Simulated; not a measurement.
## NaI: point defects

Take a 16-atom supercell of NaI in the rock salt structure (space group Fm-3m, No. 225; a = 6.529 Å) at its relaxed geometry as the base.

One neutral defect a cell, atoms relaxed at fixed cell.

Computed with PBE, no SOC.

```csv
change,pressure,largest displacement of a host atom from its site in the perfect cell
perfect supercell,0.0 GPa,–
"Na on a I site (antisite), symmetric start",0.4 GPa,0.08 Å
Li interstitial (started 2.31 Å from the nearest host atom),1.2 GPa,0.32 Å
"Sr on a Na site, symmetric start",1.2 GPa,0.03 Å
"H interstitial (started 2.55 Å from the nearest host atom), symmetric start",0.1 GPa,0.11 Å
Na vacancy,(withheld),(withheld)
```

Task: Complete the table.

Result: 
- Na vacancy, pressure: -0.2 GPa
- Na vacancy, largest displacement of a host atom from its site in the perfect cell: 0.04 Å

Other magnetic orders, which the real material may have, were not ruled out. In so small a cell the defect repeats every few ångströms: this is an ordered compound, not a dilute defect. The mesh was chosen for an insulator and is coarse for the gapless case. Defects with a symmetric start kept the site's symmetry and may sit on a saddle; the others started slightly shaken. Starting moments died away, wholly or in part, for Na on a I site (antisite), Li interstitial (started 2.31 Å from the nearest host atom) and Sr on a Na site; another magnetic solution may exist.
